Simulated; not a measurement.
End structure of monolayer InSe under +4 % biaxial strain:

```xyz
4
Lattice="4.2489 0.0000 0.0000 -2.1245 3.6797 0.0000 0.0000 0.0000 24.5000" Properties=species:S:1:pos:R:3 pbc="T T T"
In     0.0000     2.4531    13.6681
In     0.0000     2.4531    10.8319
Se     2.1245     1.2266    14.8513
Se     2.1245     1.2266     9.6487
```

Set-up: 4 atoms; mesh 6x6x1; 0.025 eV smearing; dipole correction on; single point; on the structure that PBE left under its start's symmetry; no spin, no spin-orbit, no U.

**Question.** What highest filled level below the top vacuum level does HSE06, at the PBE geometry run with an electronic-structure code give?

**Answer.** 6.29 eV

**Question.** Predict the gap of the slab on its k-mesh from HSE06, at the PBE geometry.

**Answer.** 1.44 eV
